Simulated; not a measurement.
The starting structures come from a database of crystals and need not be the phases stable at ambient conditions.

By PBEsol, the system below comes out a metal.

Number of open channels of spin up (imposed ferromagnetic order) at the Fermi level over the two-dimensional zone of Co (Fd-3m, not sure to be the ambient phase, 6 atoms a cell, 11.1 Å³ an atom, -2 GPa at this level), current along the normal of (111), in fractions of the in-plane reciprocal vectors; no spin-orbit coupling.

Level of theory: PBEsol (plane waves, PAW).

```
|550555995550555599999955|
|505555555555505599999995|
|055555599555555099999999|
|555555559555555559999999|
|955555550055555559999999|
|995555550005555559999999|
|995955500000055595999999|
|555990000000000099555999|
|055550000000000005555055|
|555555000000000005555555|
|505555500000000005555505|
|555555500000000000555555|
|550555550000000000555550|
|555555550000000000055555|
|055055550000000000005555|
|599955599000000000009955|
|999999959555000000555959|
|999999995555550005555559|
|999999995555555005555555|
|599999995555555595555555|
|099999999055555599555555|
|559999999550555555555550|
|555999999555505559955505|
|555059995055555059995055|
```
Scale: ten equal steps from 1 (start of '0') to 3 (end of '9'), in the order '0123456789'; x runs from -0.500 to 0.458, y from -0.500 (bottom) to 0.458 (top).

**Question.** The cell's area is 17.93 Å². Estimate the mean number of channels and the conductance per area of one spin.

**Answer.** Mean 1.99 channels, 0 % of the zone closed; G/A = 3.874 × 10⁻⁵ S × 1.99 / 17.93 Å² = 0.43 × 10¹⁵ S/m².
